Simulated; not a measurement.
```yaml
crystal:
  lattice:
    - [7.73569, -0.00119, -0.03056]
    - [-0.00016, 5.46646, -0.22149]
    - [0.55440, 0.33636, 25.08423]
  atoms:
    - { symbol: Si, position: [0.62860, 0.38383, 0.11307] }
    - { symbol: Si, position: [0.13020, 0.37805, 0.11837] }
    - { symbol: Si, position: [0.87877, 0.14479, 0.12108] }
    - { symbol: Si, position: [0.37963, 0.12624, 0.11046] }
    - { symbol: Si, position: [0.89008, 0.91864, 0.04149] }
    - { symbol: Si, position: [0.37354, 0.84692, 0.03407] }
    - { symbol: Si, position: [0.11378, 0.61853, 0.04307] }
    - { symbol: Si, position: [0.65214, 0.64306, 0.03946] }
    - { symbol: Si, position: [0.12024, 0.40202, 0.26915] }
    - { symbol: Si, position: [0.62001, 0.40182, 0.26933] }
    - { symbol: Si, position: [0.37065, 0.15365, 0.26863] }
    - { symbol: Si, position: [0.86967, 0.15062, 0.26939] }
    - { symbol: Si, position: [0.37689, 0.89847, 0.19052] }
    - { symbol: Si, position: [0.87208, 0.88417, 0.19356] }
    - { symbol: Si, position: [0.62057, 0.63835, 0.19151] }
    - { symbol: Si, position: [0.12848, 0.64765, 0.19301] }
    - { symbol: Si, position: [0.60795, 0.42132, 0.42387] }
    - { symbol: Si, position: [0.11507, 0.42016, 0.42268] }
    - { symbol: Si, position: [0.86125, 0.17896, 0.42271] }
    - { symbol: Si, position: [0.36177, 0.16452, 0.42341] }
    - { symbol: Si, position: [0.86558, 0.91311, 0.34675] }
    - { symbol: Si, position: [0.36561, 0.91038, 0.34540] }
    - { symbol: Si, position: [0.11583, 0.66174, 0.34606] }
    - { symbol: Si, position: [0.61539, 0.66256, 0.34653] }
    - { symbol: Si, position: [0.08025, 0.45747, 0.57675] }
    - { symbol: Si, position: [0.65796, 0.44196, 0.57736] }
    - { symbol: Si, position: [0.36155, 0.23868, 0.57471] }
    - { symbol: Si, position: [0.86900, 0.12831, 0.58104] }
    - { symbol: Si, position: [0.35557, 0.93703, 0.50309] }
    - { symbol: Si, position: [0.85693, 0.92874, 0.49711] }
    - { symbol: Si, position: [0.60741, 0.68143, 0.50150] }
    - { symbol: Si, position: [0.10515, 0.68252, 0.49883] }
    - { symbol: N, position: [0.45974, 0.39471, 0.70546] }
    - { symbol: N, position: [0.74570, 0.07880, 0.71830] }
    - { symbol: N, position: [0.05361, 0.64804, 0.71471] }
    - { symbol: N, position: [0.41913, 0.79882, 0.65026] }
    - { symbol: N, position: [0.74108, 0.59208, 0.63686] }
    - { symbol: N, position: [0.09969, 0.18353, 0.69535] }
    - { symbol: N, position: [0.04364, 0.67068, 0.81905] }
    - { symbol: N, position: [0.33516, 0.33903, 0.82610] }
    - { symbol: N, position: [0.64927, 0.00894, 0.83321] }
    - { symbol: N, position: [0.97909, 0.15746, 0.80154] }
    - { symbol: N, position: [0.34765, 0.85532, 0.78370] }
    - { symbol: N, position: [0.74227, 0.49444, 0.76469] }
    - { symbol: N, position: [0.67272, 0.94828, 0.94252] }
    - { symbol: N, position: [0.04434, 0.45549, 0.98389] }
    - { symbol: N, position: [0.37924, 0.33339, 0.95506] }
    - { symbol: N, position: [0.72215, 0.40243, 0.91698] }
    - { symbol: N, position: [0.01127, 0.93905, 0.90588] }
    - { symbol: N, position: [0.33050, 0.75599, 0.89182] }
    - { symbol: W, position: [0.53680, 0.13564, 0.65260] }
    - { symbol: W, position: [0.90508, 0.86669, 0.66492] }
    - { symbol: W, position: [0.24018, 0.48265, 0.66237] }
    - { symbol: W, position: [0.26221, 0.91206, 0.70898] }
    - { symbol: W, position: [0.60700, 0.70499, 0.70727] }
    - { symbol: W, position: [0.87403, 0.37160, 0.68976] }
    - { symbol: W, position: [0.14569, 0.39152, 0.76821] }
    - { symbol: W, position: [0.50995, 0.15301, 0.76573] }
    - { symbol: W, position: [0.82048, 0.85063, 0.78586] }
    - { symbol: W, position: [0.85123, 0.43717, 0.84470] }
    - { symbol: W, position: [0.17576, 0.00454, 0.84203] }
    - { symbol: W, position: [0.52262, 0.65220, 0.83048] }
    - { symbol: W, position: [0.87972, 0.67608, 0.94283] }
    - { symbol: W, position: [0.17229, 0.46253, 0.90750] }
    - { symbol: W, position: [0.50790, 0.21402, 0.88329] }
    - { symbol: W, position: [0.51632, 0.64837, 0.94291] }
    - { symbol: W, position: [0.88209, 0.16784, 0.95364] }
    - { symbol: W, position: [0.24524, 0.02156, 0.94633] }
```

The first 32 atoms are the substrate (Si), the rest the film (WN-rs).

Levels used, each named beside its values: PBE (plane waves to 420 eV, PAW); r2SCAN (plane waves to 500 eV, PAW). Geometries and values that name no level are of the first. Spin–orbit coupling is left out; the runs are not spin-polarised. Its k-point mesh 4×5×1, Fermi–Dirac width 0.05 eV.

Problem. Describe the bonding at the interfaces and give the barriers.

Solution. A periodic stack without vacuum, rock-salt WN (1 1 0) on silicon (1 1 0) (film strained to the substrate, faces as cut; rock salt is only the film's starting structure, and it has relaxed into a strongly distorted one, to which the contacts and barriers belong): substrate slab Si32, film N18W18, surface cells [[0, 2], [-1, 0]] and [[-1, 2], [-1, -1]], film strained by +2.6 and +2.6 %, faces Si/Si and NW/NW as cut (like faces can put a slab off its formula).
The interface area is 42.3 Å², the period comes out as 25.08 Å and the gaps between the outermost planes at the two interfaces comes out as 1.40 and 1.26 Å. The Si–W contacts across the interfaces within 1.22 times the sum of covalent radii is 15, mean 2.79 Å, the N–Si contacts across the interfaces within 1.22 times the sum of covalent radii is 2, mean 1.81 Å and the hole barrier (PBE, at the middle of a substrate layer that carries a field) comes out as 0.33 eV. The electron barrier (PBE, at the middle of a substrate layer that carries a field) is 0.28 eV. The hole barrier (r2SCAN on the PBE geometry, at the middle of a substrate layer that carries a field) comes out as 0.42 eV, the electron barrier (r2SCAN on the PBE geometry, at the middle of a substrate layer that carries a field) is 0.38 eV and the slope of the mean potential energy in the substrate comes out as -1.3 MV/cm × e.
